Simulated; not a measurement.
## TlBr: strain along the normal

TlBr (CsCl type, Pm-3m, 33.294 Å³/atom at rest) under an equal strain ε in the (111) plane with the normal axis free, as in a coherent film. PBE in a plane-wave DFT program (PAW, default set), 420 eV, 8×8×8 Γ-centred mesh, Fermi-Dirac smearing 0.05 eV; ions are relaxed within the symmetry of each cell.

Here s stands for strain and y for normal strain.

```
strain (%)  normal strain (%)
----------  -----------------
-1.25                    1.73
-0.83                    1.05
-0.42                    0.50
0.00                     0.00
0.42                    -0.52
0.83                    -0.97
1.25                    -1.37
2.50                        ?
```

Fit y against s with a straight line, and predict the withheld value at s = 2.50.

Means: s 0, y 0.060. About the means, the sum of products is -5.9800 and the sum of squares of s is 4.8556; the slope is their ratio. Least squares gives y = 0.060 - 1.2316·s. Residuals (row less fit): 0.130, -0.032, -0.077, -0.060, -0.063, -0.008, 0.109; standard error 0.093 (degrees of freedom: 5). The slope, -1.23 ± 0.04, is the elastic response of the normal axis. At the withheld row, y = 0.060 - 1.2316 × 2.50 = -3.019%. The calculation gives -2.45%, 0.569% above the prediction (13.6 % of the range of y, the withheld value included). The row lies outside the fitted rows, so this is an extrapolation. From the scatter of the fitted rows alone, a prediction at this place has a standard error of 0.146%, so the miss is 3.9 times that.

One order more, fitted to all 13 runs of the series, follows each within 0.13, so the miss is the next term of a smooth law. The primitive cell can neither tilt nor turn polar against its symmetry, as such crystals can under strain. Rows are the converged runs of the series near zero and its far end; series whose fitted rows scatter by over a few per cent of the range, as at a crossing or softening among them, aren't shown in this form. Most that stay on the fit to the last digits aren't either.
